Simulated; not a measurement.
## rock-salt TiN (1 1 1) on ZnSnO3 (0 0 1) (film strained to the substrate, started from cuts of the bulks and a machine-learned relaxation; slabs Zn6Sn6O18 and N12Ti12, which can lie off the formulas)

A periodic stack without vacuum, rock-salt TiN (1 1 1) on ZnSnO3 (0 0 1) (film strained to the substrate, started from cuts of the bulks and a machine-learned relaxation; slabs Zn6Sn6O18 and N12Ti12, which can lie off the formulas): substrate slab Zn6Sn6O18, film N12Ti12, surface cells [[1, 0], [0, 1]] and [[1, -2], [1, 1]], film strained by +2.7 and +2.7 %, outermost planes Sn/Zn and N/Ti as cut, which need not be the usual terminations and can put a slab off its formula.

The start was prepared with a machine-learned potential, and the result is one local minimum, with the in-plane cell held and forces under 0.04 eV/Å; the film can end far from its bulk form.

The numbers are results of PBE (plane waves to 420 eV, PAW), not measurements. No spin–orbit coupling; the runs are not spin-polarised. Its k-point mesh 6×6×1, Fermi–Dirac width 0.05 eV.

| Property | Value |
|---|---|
| interface area | 24.7 Å² |
| period | 24.77 Å |
| heights between the nearest atoms of the two slabs at the two interfaces | 2.19 and 1.88 Å |
| Sn–Ti contacts across the interfaces within 1.22 times the sum of covalent radii | 3, mean 2.93 Å |
| O–Ti contacts across the interfaces within 1.22 times the sum of covalent radii | 3, mean 1.95 Å |
| N–Zn contacts across the interfaces within 1.22 times the sum of covalent radii | 1, mean 2.19 Å |

```yaml
crystal:
  lattice:
    - [5.34027, 0.00085, 0.13748]
    - [-2.66908, 4.62536, -0.13809]
    - [3.79876, -1.16362, 24.89821]
  atoms:
    - { symbol: Zn, position: [0.91183, 0.87440, 0.09576] }
    - { symbol: Zn, position: [0.27355, 0.36003, 0.55383] }
    - { symbol: Sn, position: [0.64479, 0.00761, 0.49673] }
    - { symbol: Sn, position: [0.26601, 0.53044, 0.06398] }
    - { symbol: O, position: [0.69832, 0.51289, 0.04569] }
    - { symbol: O, position: [0.28960, 0.95611, 0.04542] }
    - { symbol: O, position: [0.84651, 0.10343, 0.04540] }
    - { symbol: O, position: [0.63890, 0.69814, 0.53518] }
    - { symbol: O, position: [0.27725, 0.00087, 0.53511] }
    - { symbol: O, position: [0.94166, 0.36243, 0.53513] }
    - { symbol: Zn, position: [0.45342, 0.26964, 0.28316] }
    - { symbol: Zn, position: [0.18243, 0.57185, 0.18937] }
    - { symbol: Sn, position: [0.56809, 0.21294, 0.11136] }
    - { symbol: Sn, position: [0.83138, 0.91386, 0.21599] }
    - { symbol: O, position: [0.13864, 0.88508, 0.24758] }
    - { symbol: O, position: [0.84985, 0.29195, 0.24758] }
    - { symbol: O, position: [0.44270, 0.59631, 0.24759] }
    - { symbol: O, position: [0.58179, 0.90876, 0.15108] }
    - { symbol: O, position: [0.18402, 0.18565, 0.15108] }
    - { symbol: O, position: [0.85831, 0.58364, 0.15125] }
    - { symbol: Zn, position: [0.98165, 0.67250, 0.49133] }
    - { symbol: Zn, position: [0.72341, 0.96793, 0.37829] }
    - { symbol: Sn, position: [0.10088, 0.61258, 0.31215] }
    - { symbol: Sn, position: [0.37137, 0.31078, 0.40660] }
    - { symbol: O, position: [0.68747, 0.29457, 0.43819] }
    - { symbol: O, position: [0.37730, 0.68520, 0.43819] }
    - { symbol: O, position: [0.98648, 0.98430, 0.43821] }
    - { symbol: O, position: [0.11698, 0.29051, 0.34268] }
    - { symbol: O, position: [0.71195, 0.58631, 0.34264] }
    - { symbol: O, position: [0.41271, 0.99139, 0.34267] }
    - { symbol: N, position: [0.21479, 0.39050, 0.64228] }
    - { symbol: N, position: [0.87854, 0.72463, 0.64574] }
    - { symbol: N, position: [0.54553, 0.05840, 0.64552] }
    - { symbol: N, position: [0.15295, 0.75304, 0.73511] }
    - { symbol: N, position: [0.82131, 0.08981, 0.73492] }
    - { symbol: N, position: [0.48401, 0.42143, 0.73557] }
    - { symbol: N, position: [0.08904, 0.11709, 0.82840] }
    - { symbol: N, position: [0.75912, 0.45246, 0.82841] }
    - { symbol: N, position: [0.42408, 0.78747, 0.82841] }
    - { symbol: N, position: [0.02793, 0.48962, 0.92816] }
    - { symbol: N, position: [0.69132, 0.81483, 0.92809] }
    - { symbol: N, position: [0.35339, 0.15165, 0.92809] }
    - { symbol: Ti, position: [0.19308, 0.06543, 0.67330] }
    - { symbol: Ti, position: [0.85953, 0.40067, 0.67323] }
    - { symbol: Ti, position: [0.52882, 0.73602, 0.67329] }
    - { symbol: Ti, position: [0.12227, 0.43569, 0.77934] }
    - { symbol: Ti, position: [0.79039, 0.77108, 0.78032] }
    - { symbol: Ti, position: [0.45681, 0.10236, 0.78031] }
    - { symbol: Ti, position: [0.05769, 0.80150, 0.87777] }
    - { symbol: Ti, position: [0.72528, 0.13570, 0.87722] }
    - { symbol: Ti, position: [0.39152, 0.46825, 0.87646] }
    - { symbol: Ti, position: [0.99453, 0.17183, 0.96961] }
    - { symbol: Ti, position: [0.65683, 0.49099, 0.96969] }
    - { symbol: Ti, position: [0.33798, 0.83445, 0.96962] }
```
